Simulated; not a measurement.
Bi2Te3 (model structure, started from the A-La2O3 type, P-3m1, No. 164, 5 atoms in the cell), treated with dielectric-dependent PBEsol hybrid (plane waves, PAW).

Settings: plane-wave cutoff 460 eV, 6×6×2 k mesh (along the axes of the cell as run), Fermi–Dirac smearing 0.01 eV, exact-exchange fraction 0.039 as found, scalar-relativistic PAW data made under PBE.

Cell (relaxed with PBEsol):

Space group P-3m1 (No. 164); a = b = 4.3507 Å, c = 10.5532 Å, α = β = 90.00°, γ = 120.00°

```csv
atom,site,symmetry,x,y,z
Bi,2d,3m.,0.3333,0.6667,0.1921
Te,1a,-3m.,0.0000,0.0000,0.0000
Te,2d,3m.,0.6667,0.3333,0.3561
```

What does this level give for the band gap?


* **band gap**: 0.59 eV (on the SCF k mesh)

Note: the relaxation could raise the start's symmetry but not lower it, so the cell can be a saddle point; cell and atoms aren't relaxed at this level (largest force component 0.04 eV/Å).

Spin–orbit coupling is not included; with these elements it can move the gap by several tenths of an eV or more.

The computed numbers hold no vibrational or temperature effects.

The result took very roughly 18 core-minutes.

A model structure was made by putting elements into a prototype or built by hand; it is no filed structure, need not be a known phase, and can be a saddle point held by its symmetry.
